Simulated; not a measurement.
## AlAs: Al → P

Base system: AlAs in the zinc blende structure (space group F-43m, No. 216; a = 5.7284 Å).

Now apply this change: full substitution Al → P; the structure is relaxed again.

The values are results of DFT with PBE, PAW potentials and a 420 eV plane-wave cutoff, scalar-relativistic without spin-orbit coupling, not measurements. Γ-centred 14×14×14 mesh, Fermi–Dirac width 0.05 eV, for the changed cell.

```csv
quantity,base,changed,shift
volume per atom,23.50 Å³,25.10 Å³,+1.60 Å³
lattice parameter a,5.728 Å,5.856 Å,+0.1274 Å
shortest interatomic distance,2.480 Å,2.536 Å,+0.0551 Å
band gap,1.50 eV,zero,–
```

Final structure:

```
AsP
1.0
    0.00000     2.92789     2.92789
    2.92789     0.00000     2.92789
    2.92789     2.92789     0.00000
As P
1 1
Direct
  0.25000   0.25000   0.25000
  0.00000   0.00000   0.00000
```

Cost of the whole job for the changed cell (relaxation, final SCF and bands): roughly 60 core-seconds.

Whether these cells are dynamically stable was not tested. As relaxed here, AsP is a hypothetical phase, not in the database extracts checked. All final runs are without spin polarisation.
